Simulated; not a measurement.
Starting geometry of a relaxation of a model of amorphous silicon nitride (Si₃₀N₄₀), as a machine-learned potential (CHGNet) and a short ab initio anneal left it, thermal displacements included (the thermostat lags, so the frame can be far hotter than the set 300 K). It is a model cell: composition and starting density were chosen by hand, and all elements were melted together.

```
N4Si3
1.0
    9.47676     0.00000     0.00000
    0.00000     9.47676     0.00000
    0.00000     0.00000     9.47676
Si N
30 40
Cartesian
  7.49478   8.95566   7.50121
  6.59563   7.40751   1.11502
  4.21580   2.34496   9.31075
  6.60932   2.26490   7.35846
  0.09806   9.34637   9.35123
  1.70570   7.22505   9.18994
  5.76456   7.65786   5.31042
  0.98931   5.43361   2.43899
  5.60172   9.33708   3.33602
  3.17604   3.59567   5.05567
  0.61030   8.29907   6.65836
  0.01933   2.93595   0.98748
  2.40129   0.78238   0.32871
  5.25984   3.07941   3.92829
  8.90530   4.10776   7.54488
  1.05687   1.04703   4.51703
  1.09322   8.14743   2.07754
  2.62301   8.02831   4.18339
  4.15479   5.43451   9.22083
  1.83310   1.82699   6.91797
  7.40869   5.35692   3.65683
  5.79260   6.90068   8.24387
  7.79355   0.34419   1.30695
  8.44689   5.82763   0.51204
  0.85000   5.76457   5.20710
  7.99941   0.17640   5.22706
  1.77104   4.97746   7.31152
  5.93432   4.65414   6.30758
  3.03211   3.32544   1.83837
  7.59485   2.27281   3.30573
  7.41705   6.96339   9.12279
  1.09298   0.43225   6.35202
  7.48401   6.01846   1.98407
  8.68675   4.06157   9.45322
  0.97516   3.27908   7.52917
  3.82401   3.74465   3.29072
  0.63581   6.34088   0.83752
  6.80888   8.67185   4.41297
  5.16594   5.44381   7.62381
  3.05866   1.39327   8.13070
  6.34211   5.84285   5.00332
  0.70744   8.16257   8.28380
  1.33532   3.66265   1.94001
  0.10494   5.62891   6.89550
  4.78705   3.31791   5.69205
  8.99926   8.64096   1.59815
  1.53165   7.40157   5.44007
  2.65072   6.05875   8.35621
  1.64564   9.26048   3.45957
  9.36307   5.43103   3.86314
  5.83596   2.36022   8.78692
  2.26506   8.64563   0.70193
  2.29157   2.20804   5.19255
  7.38485   3.71314   6.89790
  3.51311   1.66268   1.23937
  5.95496   8.06627   7.13508
  4.40616   8.15484   4.08912
  6.22196   9.06664   1.74473
  8.46326   8.51349   6.27522
  7.98480   0.18579   8.90588
  3.70365   3.97350   0.41340
  5.05293   6.63226   0.37917
  6.91094   3.75791   3.68537
  8.26285   1.91728   1.77629
  2.37352   4.93852   5.62779
  8.82146   1.33631   4.26373
  0.90244   1.47509   0.34533
  1.89460   6.76283   3.02525
  7.13720   0.92465   6.55877
  5.99830   1.59230   3.48969
```

Method: PBE, scalar-relativistic without spin-orbit coupling (plane waves to 420 eV, PAW). Sampling: the zone centre alone; Fermi-Dirac width 0.02 eV; no spin polarisation. The cell is held.

Cut-offs for bonds: Si-Si 2.60 Å, Si-N 2.06 Å, N-N 1.70 Å. Two cations that share two anions don't count as bonded, nor two that share one unless they lie closer than Si-Si 2.38 Å.

Problem. What does the relaxation do?

Solution. The energy falls by 118 meV/atom in 7 steps, and the largest force component goes from 4.83 to 0.018 eV/Å. The calculation finished and met its thresholds. Stress components of up to 3.8 GPa stay. Mean coordination at one set of cut-offs (metal atoms count anions alone where O, N, F or Cl are present): Si 3.97 to 3.97, N 2.98 to 2.98. A later run seeded with moments lost them.

Problem. Which 6 atoms move most, and how (Å, apart from the cell's own change and a common shift)?

Solution. 
```csv
atom,dx,dy,dz
Si2,-0.26,-0.28,0.06
Si17,0.13,0.30,0.15
Si1,-0.25,0.14,-0.03
N69,-0.22,0.08,-0.11
N58,-0.01,-0.26,0.00
N45,0.16,0.14,-0.13
```
